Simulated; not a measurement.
Unnamed-code run on Pt₃Ti (P4mm, 4 atoms in the cell): self-consistent single point.

Method of the run: PBE, norm-conserving files (source: dft) (plane waves; the unnamed code).

The change in words: lattice scaled by 0.98; basis.ecutwfc: 420 eV → 1155 eV; hamiltonian.pseudopotentials: {kind: paw} (the program's default PAW files) → {kind: nc, source: dft}. Reference geometry:
```xyz
4
Lattice="3.9396 0.0000 0.0000 0.0000 3.9396 0.0000 0.0000 0.0000 3.9396" Properties=species:S:1:pos:R:3 pbc="T T T"
Ti     0.0000     0.0000     0.0500
Pt     0.0000     1.9698     1.9698
Pt     1.9698     0.0000     1.9698
Pt     1.9698     1.9698     0.0000
```

Reference input (self-consistent single point, DFT, PBE, plane waves, default PAW files): basis.ecutwfc = 420 eV; kpoints.mp_grid.grid = 7 7 7; hamiltonian.xc = pbe; hamiltonian.pseudopotentials = {kind: paw} (the program's default PAW files); scf.occupations.method = gaussian; scf.occupations.width = 0.1 eV. This run's input differs from it in these lines:

Unnamed-code input:
```diff
@@ -3,12 +3,12 @@
   lattice:
-    - [3.93960000, 0.00000000, 0.00000000]
-    - [0.00000000, 3.93960000, 0.00000000]
-    - [0.00000000, 0.00000000, 3.93960000]
+    - [3.86080800, 0.00000000, 0.00000000]
+    - [0.00000000, 3.86080800, 0.00000000]
+    - [0.00000000, 0.00000000, 3.86080800]
   atoms:
-    - { symbol: Ti, position_ang: [0.00000000, 0.00000000, 0.05000140] }
-    - { symbol: Pt, position_ang: [0.00000000, 1.96980000, 1.96980000] }
-    - { symbol: Pt, position_ang: [1.96980000, 0.00000000, 1.96980000] }
-    - { symbol: Pt, position_ang: [1.96980000, 1.96980000, 0.00000000] }
+    - { symbol: Ti, position_ang: [0.00000000, 0.00000000, 0.04900138] }
+    - { symbol: Pt, position_ang: [0.00000000, 1.93040400, 1.93040400] }
+    - { symbol: Pt, position_ang: [1.93040400, 0.00000000, 1.93040400] }
+    - { symbol: Pt, position_ang: [1.93040400, 1.93040400, 0.00000000] }
 basis:
-  ecutwfc: 420.0
+  ecutwfc: 1155.0
 kpoints:
@@ -19,3 +19,4 @@
   pseudopotentials:
-    kind: paw
+    kind: nc
+    source: dft
 scf:
```

Output, abridged:

```
SCF iter   1: F=—  HF=-12284.713059 eV  |F-HF|=—  |Δ(HF+E_count)|=         —  Δρ=4.10e-1  dr2=1.70e2  ethr=3.10e-3  ⟨swp⟩=7.0  Hψ=6155  notcnv=0
all-band conjugate gradients solve this SCF's bands
preconditioner: auto → Kerker (q_TF=auto, 2.791 Å⁻¹)
SCF iter   2: F=—  HF=-12283.127939 eV  |F-HF|=—  |Δ(HF+E_count)|=    1.59e0  Δρ=2.29e-1  dr2=3.56e1  ethr=3.10e-3  ⟨swp⟩=6.1  Hψ=4684  notcnv=0  defer=65
   [... lines left out ...]
SCF iter   9: F=—  HF=-12272.970621 eV  |F-HF|=—  |Δ(HF+E_count)|=   2.06e-5  Δρ=4.90e-4  dr2=1.68e-4  ethr=4.20e-7  ⟨swp⟩=2.2  Hψ=2203  notcnv=0  defer=56
SCF iter  10: F=—  HF=-12272.970600 eV  |F-HF|=—  |Δ(HF+E_count)|=   2.09e-5  Δρ=1.03e-4  dr2=9.21e-6  ethr=2.54e-7  ⟨swp⟩=1.9  Hψ=1682  notcnv=0  defer=56
SCF iter  11: F=—  HF=-12272.970405 eV  |F-HF|=—  |Δ(HF+E_count)|=   1.95e-4  Δρ=2.77e-5  dr2=5.26e-7  ethr=1.40e-8  ⟨swp⟩=2.1  Hψ=2659  notcnv=0  defer=56
SCF iter  12: F=-12272.970405 eV  HF=-12272.970405 eV  |F-HF|=2.19e-8  |Δ(HF+E_count)|=   6.65e-8  Δρ=9.55e-6  dr2=2.84e-8  ethr=1.52e-10  ⟨swp⟩=15.6  Hψ=8472  notcnv=0
SCF 1 converged in 12 iterations: F = -12272.970405 eV  dr2 = 2.84e-8
Free energy (F): -12272.970405 eV
Internal energy: -12272.962472 eV  (E = F + TS)
E sigma→0 (E₀):  -12272.966439 eV
Entropy (-TS):   -0.007933 eV (-1.983 meV/atom)
Fermi energy:    23.635123 eV
--- Forces (eV/Å), atoms counted from 1 ---
  atom   1  Ti    -0.00000000     0.00000000    -0.31179054
  atom   2  Pt     0.00000000     0.00000000     0.13368552
  atom   3  Pt    -0.00000000     0.00000000     0.13368552
  atom   4  Pt    -0.00000000     0.00000000     0.04442419
--- Stress (GPa, compression-positive) ---
       18.922542       0.000000       0.000000
        0.000000      18.922542       0.000000
        0.000000       0.000000      18.954760
  P = ⅓ Tr σ = 18.9333 GPa (189.333 kbar)
  The stress holds the Pulay correction. Without it, at fixed plane waves, as pw.x and ABINIT print it: P = 18.9127 GPa
```

The run converged in 12 iterations. Against the reference run the pressure goes from 1.62 to 18.93 GPa and the largest force goes from 0.200 to 0.312 eV/Å.

The starting cell has typed, rounded lattice constants, without a prior relaxation at this level. Its lattice was rescaled by up to half a per cent. One atom was moved a little off its site on purpose. For this run, on top of that: lattice scaled by 0.98. Spin polarisation is off. The unnamed code's pressure includes its estimate of the finite-basis (Pulay) stress.

Cost on one core of a shared machine: roughly 40 s.
